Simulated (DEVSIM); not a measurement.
Device: Pt/SiO2/p-Ge capacitor, at 300 K.

```
layer (left to right)  material  thickness (nm)  Na (cm⁻³)
---------------------  --------  --------------  ---------
1                          SiO2            20.0          -
2                            Ge             410     2.1e18
```

Metal gate on the left, work function 5.6 eV. Fixed charge at the semiconductor interface 0 cm⁻² (in units of +e); no interface traps.

Constants are typed, rounded textbook-type inputs, not results; the design itself was drawn at random and stands for no fabricated device. Values at 300 K.

```tsv
parameter	SiO2	Ge
gap (eV)	9	0.664
affinity (eV)	0.9	4
permittivity	3.9	16
Nc (cm⁻³)	-	1.04e19
Nv (cm⁻³)	-	6e18
```

DEVSIM, 1D Poisson equation in equilibrium, Boltzmann statistics, complete ionisation; no quantum confinement or tunnelling. Metal contacts follow the ideal Schottky-Mott rule: no Fermi-level pinning, no interface dipoles.

The SiO2 thickness was swept, all else fixed.

| SiO2 thickness (μm) | capacitance of the dielectric stack (μF/cm²) | minimum of the low-frequency capacitance (μF/cm²) |
|---|---|---|
| 0.008 | 0.432 | 0.271 |
| 0.011 | 0.314 | 0.220 |
| 0.014 | 0.247 | 0.186 |
| 0.017 | 0.203 | 0.160 |
| 0.02 | 0.173 | 0.140 |
| 0.024 | 0.144 | 0.120 |

From the first row to the last the capacitance of the dielectric stack goes from 0.432 to 0.144. From the first row to the last the minimum of the low-frequency capacitance goes from 0.271 to 0.120.
